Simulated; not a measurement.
Formation energy of the localised charge states of C interstitial in diamond (start: void with 4C nearest; 216-site cell, 2×2×2 shifted sampling) against the Fermi level, host crystal and elements as references (Δμ(C) = 0.14 eV; only phases computed here count, gases as isolated molecules at 0 K). These are PBE, PAW (plane waves to 420 eV) values and carry that method's errors.

Charges with a result: +2, +1, 0, −1. Others weren't obtained, and one of them could lie lower, also by skipping a charge.

Set-up: 216-site cell; 2×2×2 shifted k-points; host gap 4.13 eV; charged states image-corrected; not converged in cell size.

Left out: charge +2 (level within 0.1 eV of a band edge or past it).

| E_F − E_VBM (eV) | q = +1 | q = 0 | q = −1 |
|---|---|---|---|
| 0.00 | 10.41 | 11.17 | 14.45 |
| 0.52 | 10.92 | 11.17 | 13.94 |
| 1.03 | 11.44 | 11.17 | 13.42 |
| 1.55 | 11.95 | 11.17 | 12.90 |
| 2.06 | 12.47 | 11.17 | 12.39 |
| 2.58 | 12.99 | 11.17 | 11.87 |
| 3.10 | 13.50 | 11.17 | 11.36 |
| 3.61 | 14.02 | 11.17 | 10.84 |
| 4.13 | 14.53 | 11.17 | 10.33 |

Crossings of the lowest lines: (+1/0) at 0.76 eV; (0/−1) at 3.29 eV.
